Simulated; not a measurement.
Subject: the formation energy of NaC16 (C2/m) from the elements. Reaction: Na (bcc) + 16 C (graphite) → NaC16 (C2/m). The sign is products less reactants. The value is per atom of the solid.

NaC16 (C2/m), 17 atoms in the cell; this is a structure built by hand that this text hasn't matched to a measured one, k-point mesh 8×8×5 on the run's own vectors.
```
NaC16
1.0
   -4.28795     2.47580     0.00517
   -4.28795    -2.47580     0.00517
   -1.43862     0.00000     7.91994
C Na
16 1
Direct
  0.00121   0.00121   0.99366
  0.16745   0.16745   0.99442
  0.90381   0.90381   0.56895
  0.07032   0.07032   0.56813
  0.00121   0.50035   0.99367
  0.16815   0.66729   0.99365
  0.90381   0.40296   0.56894
  0.07075   0.56988   0.56894
  0.50035   0.00121   0.99367
  0.66729   0.16815   0.99365
  0.40296   0.90381   0.56894
  0.56988   0.07075   0.56894
  0.50079   0.50079   0.99447
  0.66729   0.66729   0.99366
  0.40366   0.40366   0.56818
  0.56989   0.56989   0.56893
  0.78570   0.78570   0.28130
```

Na (bcc, Im-3m), 1 atom in the cell, k-point mesh 20×20×20 on the run's own vectors. Conventional cell: a = 4.0833 Å, b = 4.0833 Å, c = 4.0833 Å, α = 90.00°, β = 90.00°, γ = 90.00°.

C (graphite, P6₃/mmc), 4 atoms in the cell, k-point mesh 18×18×6 on the run's own vectors. Conventional cell: a = 2.4650 Å, b = 2.4650 Å, c = 6.7419 Å, α = 90.00°, β = 90.00°, γ = 120.00°.

Plane-wave PAW calculations with the program, its default PAW set, cutoff 420 eV, 500 eV for r2SCAN. The structures are at rest with PBE+D3(BJ); other levels are single points on them. Neutral cells; Fermi-Dirac smearing of at most 0.10 eV in the solids, energies taken to zero width. The lattices are those relaxed with PBE+D3(BJ), so at other levels the solids can be strained, which adds to the spread. Larger cells are relaxed on a coarser mesh till forces fall under 0.03 eV/Å, which some starts already meet. A dispersion term (D3(BJ), or D4 for r2SCAN) was computed beside these levels and is taken off wherever the name lacks it. No zero-point or thermal terms. Cells are local rest points, mostly with their start's symmetry.

Problem. What value does r2SCAN give?

Solution. -0.01 eV/atom, for Na (bcc) + 16 C (graphite) → NaC16 (C2/m).

Problem. List the value at the remaining levels and say how far they part.

Solution. 
```tsv
Level	value (eV/atom)	less r2SCAN
PBE	0.00	0.01
r2SCAN+D4	0.01	0.02
```

The levels shown span only 0.02 eV/atom, but that is spread over 17 atoms for each Na, and adding D4 to r2SCAN turns the sign from negative to positive.
